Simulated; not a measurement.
# Step by step: surface energy of the Au(100) slab, the mean of its two faces

Consider the surface energy of the Au(100) slab, the mean of its two faces. Reaction: 30 Au (fcc) → cell A.

A: a slab of Au (fcc, Fm-3m) cut along (100), 30 atoms, rectangular cell of 14.70 × 2.94 Å (43.2 Å²), symmetry P4/nmm, 10.3 Å thick under 16 Å of vacuum, in-plane vectors held at the crystal's; planes from bottom to top: Au5 × 6; all atoms within 0.5 Å of the crystal's sites, so no reconstruction; spin state with PBE: run without spin.

Setting: static, neutral cells (PAW) whose structures rest at the PBE level. The program runs with its PAW set soft_1. Other levels take these structures. The lattices are those relaxed with PBE, so at other levels the solids can be strained, which adds to the spread. Larger cells are relaxed from a start prepared with the learned potential CHGNet, on a coarser mesh till forces fall under 0.03 eV/Å, which some starts already meet. A dispersion term (D3(BJ), or D4 for r2SCAN) was computed beside these levels and is taken off wherever the name lacks it. Spin-orbit coupling is left out.

Total energies of the cells in eV, at zero smearing width. They compare only within one column; the weights balance every element.

```tsv
cell	atoms	weight	PBE	PBE+D3(BJ)
A: Au(100) slab	30	+1	-394531.56083	-394546.98433
Au (fcc)	5	−6	-65756.05525	-65759.20486
```

PBE: (-394531.56083) − 6 × (-65756.05525) = 4.7707 eV; dividing by 2 × 43.226 Å² and converting at 16.022 J/m² per eV/Å² gives 0.88 J/m².

PBE+D3(BJ): (-394546.98433) − 6 × (-65759.20486) = 8.2448 eV; dividing by 2 × 43.226 Å² and converting at 16.022 J/m² per eV/Å² gives 1.53 J/m².
